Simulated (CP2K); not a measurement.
CP2K run on K (Im-3m, 1 atom in the cell): self-consistent single point.

Computed with PBEsol, GPW, DZVP-MOLOPT-SR-GTH basis, GTH-PBE potentials (GTH_POTENTIALS) in CP2K.

```
K
1.0
    4.77837     0.00000     0.00000
   -1.59279     4.50509     0.00000
   -1.59279    -2.25255     3.90152
K
1
Direct
  0.00000   0.00000   0.00000
```

Reference input (self-consistent single point, DFT PBE, GPW, DZVP-MOLOPT-SR-GTH basis, GTH-PBE potentials (GTH_POTENTIALS)): CUTOFF = 500 Ry; REL_CUTOFF = 50 Ry; SMEAR/METHOD = GAUSSIAN; SIGMA = 0.1 eV; KPOINTS/SCHEME = MONKHORST-PACK 11 11 11; XC_FUNCTIONAL = PBE; K/BASIS_SET = DZVP-MOLOPT-SR-GTH-q9; K/POTENTIAL = GTH-PBE-q9; METHOD = GPW; EPS_DEFAULT = 1e-10; NGRIDS = 5; SCF_GUESS = ATOMIC. This run's input differs from it in these lines:

```diff
@@ -42,3 +42,6 @@
     &XC
-      &XC_FUNCTIONAL PBE
+      &XC_FUNCTIONAL
+        &PBE
+          PARAMETRIZATION PBESOL
+        &END PBE
       &END XC_FUNCTIONAL
```

Log, with long lists cut:

```
 SCF WAVEFUNCTION OPTIMIZATION

  Step     Update method      Time    Convergence         Total energy    Change
     1 NoMix/Diag. 0.30E+00      -     0.67956841       -28.1872984808 -2.82E+01
     2 Broy./Diag. 0.30E+00      -     0.00260241       -28.2129881131 -2.57E-02
     3 Broy./Diag. 0.30E+00      -     0.00756509       -28.1905349766  2.25E-02
     4 Broy./Diag. 0.30E+00      -     0.00076330       -28.1825671645  7.97E-03
     5 Broy./Diag. 0.30E+00      -     0.00013387       -28.1860084481 -3.44E-03
     6 Broy./Diag. 0.30E+00      -     0.00000865       -28.1863869549 -3.79E-04
     7 Broy./Diag. 0.30E+00      -     0.00000471       -28.1864091040 -2.21E-05
     8 Broy./Diag. 0.30E+00      -     0.00000009       -28.1864024643  6.64E-06
  *** SCF run converged in     8 steps ***

  Overlap energy of the core charge distribution:               0.00000000000000
  Self energy of the core charge distribution:                -57.12419533421033
  Core Hamiltonian energy:                                     13.39498139752130
  Hartree energy:                                              19.76179929117465
  Exchange-correlation energy:                                 -4.21886634901454
  Smearing free energy correction:                             -0.00012146973639
  Fermi energy:                                                 0.03227780509726

  Total energy:                                               -28.18640246428224
  Total energy (extrapolated to sigma->0):                    -28.18634172941404

   [... lines left out ...]

 STRESS| Analytical stress tensor [bar]
 STRESS|                        x                   y                   z
 STRESS|      x       -3.62662555285E+03   1.16415975942E-02   2.13762403310E-02
 STRESS|      y        1.16415975942E-02  -3.62661446279E+03   3.08640490952E-02
 STRESS|      z        2.13762403310E-02   3.08640490952E-02  -3.62658157485E+03
 STRESS| 1/3 Trace                                            -3.62660719683E+03
```

The run converged in 8 iterations. Against the reference run the pressure becomes clearly more negative (-0.27 to -0.36 GPa), which is not a small change for so soft a metal: at this stretched cell PBEsol pulls inwards more strongly than PBE.

The starting cell comes from a database of computed structures (which also holds hypothetical and non-ambient phases and stackings), without a prior relaxation at this level. Its lattice was rescaled by a random factor within 2.5 % of one. Values carry the incompleteness of an atom-centred basis. The potentials were made for another functional than the one used.

Cost on one core of a shared machine: roughly 40 s.
